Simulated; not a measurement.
GaN: x(B) = 0.25, 8 atoms, Amm2

Start from GaN in the zinc blende structure (space group F-43m, No. 216; a = 4.5488 Å).

The other end (x = 1) is BN in the zinc blende structure (space group F-43m, No. 216): 5.95 Å³/atom, gap 4.46 eV.

It is then changed as follows: a fraction x = 0.25 of the Ga sites is given to B, ordered in a cell of 8 atoms (starting symmetry Amm2) and fully relaxed.

Computed with PBE, no SOC, earlier PAW set. k-mesh 11×7×7 (Γ-centred); smearing 0.05 eV (Fermi–Dirac), for the changed cell.

The band gap goes up by 0.43 eV to 1.97 eV and the gap character (in this cell's own zone, which can be folded) remains direct at Γ. The electron mass becomes 0.21 mₑ along a, 0.25 mₑ along b, 0.23 mₑ along c (at Γ) (base: 0.14 mₑ (at Γ)) and the valence-band top at Γ (three highest levels, from the VBM) changes from 0.00, 0.00, 0.00 eV to 0.00, -0.16, -0.30 eV. The mixing energy is +0.260 eV/atom and the deviation of the volume from the linear (Vegard-type) interpolation is -0.8 %. The bowing parameter b of this ordering, from Eg = [1−x] Eg[0] + x Eg[1] − b x [1−x], comes out as 1.6 eV and the mean first-shell distances amounts to Ga–N 1.943 Å (end compound 1.970 Å), B–N 1.712 Å (end compound 1.569 Å).

Final structure:

```xyz
8
Lattice="3.0804 0.0000 0.0000 0.0000 3.0515 4.3507 0.0000 -3.0515 4.3507" Properties=species:S:1:pos:R:3 pbc="T T T"
N      1.5402     0.0000     5.4240
N      0.0000     1.7203     3.3942
N      0.0000    -1.7203     3.3942
N      1.5402     0.0000     0.9076
B      0.0000     0.0000     8.6172
Ga     1.5402     1.5181     6.5342
Ga     1.5402    -1.5181     6.5342
Ga     0.0000     0.0000     4.3503
```

These are small ordered cells, not random alloys; other orderings at the same x differ. Masses are band curvatures over ±0.01 Å⁻¹ around the edge. Stability against distortions was not tested. This is not the structure that GaN has at room temperature and ambient pressure. k-point labels follow each cell's own Brillouin zone.
